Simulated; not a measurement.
# Ge on the B site (broken-bond start) in zinc-blende BP

Computed with PBE, PAW (plane waves to 420 eV). A 2×2×2 supercell of 64 sites was used; the energies come from a 2×2×2 shifted sampling of its zone. Sites at the start: the B site; started 0.95 Å off site, one bond broken. Energies of charged states are corrected for periodic images (point charge plus alignment at distant sites). Dielectric constants: PBE linear response of the host. Host gap at this level: 1.25 eV. A cell of this size leaves errors of a few tenths of an eV. The semilocal functional narrows the gap, so deep levels can fall outside it. Spin–orbit coupling is left out. Each state is the lowest found from its start. In all three charge states Ge went back to the B site and the broken bond re-formed, leaving four practically equal Ge–P bonds (2.22 Å at +1, 2.23 Å at 0, 2.25 Å at −1).

| charge | moment (μB) | largest move off a lattice site (Å) | image correction with alignment (eV) |
|---|---|---|---|
| +1 | not spin-polarised | 0.25 | 0.45 |
| 0* | 1.0 | 0.26 | – |
| −1* | not spin-polarised | 0.28 | – |

* At this level the carrier isn't localised at the defect: at charge 0 electrons occupy the conduction band; at charge −1 electrons occupy the conduction band. Such a state is shallow or no state of the defect, and this cell gives it no level.

No other site or start that was run ended lower by more than 0.1 eV.

Flagged in the runs: a doubtful potential alignment.
